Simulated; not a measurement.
An input for (MgS)6/(MgSe)6 wurtzite (0001) superlattice on MgS (MgS and MgSe held in this type, which need not be the stable form):

Input:
```yaml
crystal:
  lattice:
    - [4.054096981, 0.0, 0.0]
    - [-2.02704849, 3.510950975, 0.0]
    - [0.0, 0.0, 40.95139919]
  atoms:
    - { symbol: Mg, position: [0.333333333, 0.666666667, 0.001199281] }
    - { symbol: S, position: [0.333333333, 0.666666667, 0.061361047] }
    - { symbol: Mg, position: [0.666666667, 0.333333333, 0.080661283] }
    - { symbol: S, position: [0.666666667, 0.333333333, 0.140802609] }
    - { symbol: Mg, position: [0.333333333, 0.666666667, 0.160078002] }
    - { symbol: S, position: [0.333333333, 0.666666667, 0.220222387] }
    - { symbol: Mg, position: [0.666666667, 0.333333333, 0.239497035] }
    - { symbol: S, position: [0.666666667, 0.333333333, 0.299642247] }
    - { symbol: Mg, position: [0.333333333, 0.666666667, 0.318916999] }
    - { symbol: S, position: [0.333333333, 0.666666667, 0.379063496] }
    - { symbol: Mg, position: [0.666666667, 0.333333333, 0.398342464] }
    - { symbol: S, position: [0.666666667, 0.333333333, 0.458498358] }
    - { symbol: Mg, position: [0.333333333, 0.666666667, 0.477726474] }
    - { symbol: Se, position: [0.333333333, 0.666666667, 0.541063277] }
    - { symbol: Mg, position: [0.666666667, 0.333333333, 0.564955355] }
    - { symbol: Se, position: [0.666666667, 0.333333333, 0.628283258] }
    - { symbol: Mg, position: [0.333333333, 0.666666667, 0.652198087] }
    - { symbol: Se, position: [0.333333333, 0.666666667, 0.71553022] }
    - { symbol: Mg, position: [0.666666667, 0.333333333, 0.739448814] }
    - { symbol: Se, position: [0.666666667, 0.333333333, 0.802782992] }
    - { symbol: Mg, position: [0.333333333, 0.666666667, 0.826701179] }
    - { symbol: Se, position: [0.333333333, 0.666666667, 0.890033693] }
    - { symbol: Mg, position: [0.666666667, 0.333333333, 0.91394317] }
    - { symbol: Se, position: [0.666666667, 0.333333333, 0.977255471] }
basis:
  ecutwfc: 500
  ecutrho_ratio: 4
  xc_grid: 4
kpoints:
  mp_grid: { grid: [9, 9, 1] }
hamiltonian:
  xc: r2scan
  dispersion: none
  pseudopotentials: { kind: paw }
scf:
  n_extra_bands: 19
  occupations: { method: fermi_dirac, width: 0.01 }
  convergence: { dr2_threshold: 0.000000001 }
output:
  eigenstates:
    kpoints:
      - [0, 0, 0]
      - [0, 0, 0.5]
      - [0.333333333333, 0.333333333333, 0]
      - [0.5, 0, 0]
    e_range: [-4, 6]
    localisation: true
  eigenvalues: true
```

These are r2SCAN (plane waves to 500 eV, PAW) values and carry that method's errors. Spin–orbit coupling is left out. Its k-point mesh 9×9×1, Fermi–Dirac width 0.01 eV.

### Question
Write the closing report of this run, without the band table and long remarks, to eight decimals at most.

### Answer
```
SCF converged after 10 iterations
Free energy (F): -61457.721909 eV
Harris-Foulkes:  -61457.721909 eV  (|F-HF|=3.64e-11)
Internal energy: -61457.721909 eV  (E = F + TS)
E sigma→0 (E₀):  -61457.721909 eV
Fermi energy:    5.645261 eV
--- Per-component energies (eV) ---
  E_band       = -7116.858542
  E_kinetic    = 2276.263640
  E_local      = -63607.264711  (includes V_loc(G=0)·N_el)
  E_nonlocal   = -2262.078239
  E_hartree    = 28691.126413
  E_xc         = -1479.834854
  E_vxc        = -1692.569124  (∫ρ·V_xc dr)
  E_paw        = -18759.252832  (= ΣΔE_a)
  E_vpaw       = 697.059665  (= ΣTr[D̂ρ^β])
  E_aug_tail   = -0.001240  (compensation charges beyond the density's cutoff)
  E_vtau       = 89.478665  (kinetic-family band-sum trace: ∫τ·v_τ [+ j·A + Jᵃ·Aᵃ] dr)
  E_ewald      = -6305.118367
  E_core_change = -11.561720  (= ΣΔE_core)
  E_smearing   = 0.000000  (= −TS)
  E_closure    = 0.000000  (closes the sum)
  Σ components = -61457.721909   (vs F -61457.721909, Δ=0.00e0)
```

Cost: about 5 core-minutes (a rough figure).
